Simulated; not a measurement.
## (Ge)4/(AlAs)14 zinc blende (110) superlattice on Ge (the substrate's cell is 0.3 % off cubic on its mesh, so the two in-plane strains differ)

A (110) superlattice of 4 layers of Ge and 14 of AlAs (Ge in the diamond type, AlAs in the zinc blende type), in-plane lattice that of Ge; the cell holds Ge8Al14As14; the substrate's cell, relaxed on its own mesh, departs from cubic by 0.3 %.

Level of theory: PBE (plane waves to 420 eV, PAW). Scalar-relativistic, without spin–orbit coupling; PBE gaps are too small against experiment. Its k-point mesh 8×6×1, Fermi–Dirac width 0.01 eV.

* **period**: 36.47 Å
* **in-plane lattice vector**: 4.078 Å
* **strain of bulk AlAs held on this lattice, in plane and along the normal**: +0.66 and +0.39 %, then -0.26 %
* **PBE gap of the superlattice over the mesh and listed points off it**: 0.57 eV

```
CELL_PARAMETERS angstrom
      4.07765     0.00000     0.00000
      0.00000     5.75065     0.00000
      0.00000     0.00000    36.46661
ATOMIC_POSITIONS crystal
  Ge 0.00000 0.99048 0.00133
  Ge 0.50000 0.23976 0.99930
  Ge 0.50000 0.47655 0.05637
  Ge 0.00000 0.72643 0.05562
  Ge 0.00000 0.97655 0.11145
  Ge 0.50000 0.22643 0.11220
  Ge 0.50000 0.49048 0.16649
  Ge 0.00000 0.73976 0.16852
  Al 0.00000 0.00082 0.22338
  As 0.50000 0.25143 0.22405
  Al 0.50000 0.50819 0.27917
  As 0.00000 0.75603 0.27957
  Al 0.00000 0.00618 0.33487
  As 0.50000 0.25487 0.33448
  Al 0.50000 0.50582 0.38998
  As 0.00000 0.75456 0.39018
  Al 0.00000 0.00554 0.44552
  As 0.50000 0.25438 0.44538
  Al 0.50000 0.50538 0.50080
  As 0.00000 0.75417 0.50088
  Al 0.00000 0.00529 0.55625
  As 0.50000 0.25411 0.55619
  Al 0.50000 0.50529 0.61158
  As 0.00000 0.75411 0.61163
  Al 0.00000 0.00538 0.66702
  As 0.50000 0.25417 0.66695
  Al 0.50000 0.50554 0.72230
  As 0.00000 0.75438 0.72244
  Al 0.00000 0.00582 0.77784
  As 0.50000 0.25456 0.77765
  Al 0.50000 0.50618 0.83295
  As 0.00000 0.75487 0.83335
  Al 0.00000 0.00819 0.88865
  As 0.50000 0.25603 0.88826
  Al 0.50000 0.50082 0.94444
  As 0.00000 0.75143 0.94378
```
